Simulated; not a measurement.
Consider WSe$_{2}$ in the 2H-MoS2 type structure (space group P6_3/mmc, No. 194; a = 3.231 Å, c = 12.411 Å).

One thing is altered: the layers are restacked (two layers a cell, second shifted by [1/3, 1/3], start P-6m2, shifts in units of the in-plane vectors) and relaxed.

Levels (PAW): PBEsol-D3(BJ) (420 eV, no spin-orbit coupling); r2SCAN (500 eV, without spin-orbit coupling); HSE06 (420 eV, no spin-orbit coupling); PBEsol+SOC (420 eV, spin-orbit coupling included).

At the geometry relaxed with PBEsol-D3(BJ), these levels gave the following band gaps, in shuffled order: (a) 0.71 eV, (b) 1.17 eV, (c) 0.55 eV, (d) 0.86 eV.

### Question
Match each gap to its level.

### Answer
(a) PBEsol-D3(BJ); (b) HSE06; (c) PBEsol+SOC; (d) r2SCAN.

The other levels were not relaxed again; they use the same geometry. HSE06 was sampled on its mesh, a few special points and the semilocal edge points, so its gap is an upper bound. Differences between runs with and without spin-orbit coupling are approximate. Spin-orbit coupling is missing from the scalar runs, and it is large for W. Each relaxation kept the symmetry of its starting cell; stability was not tested.
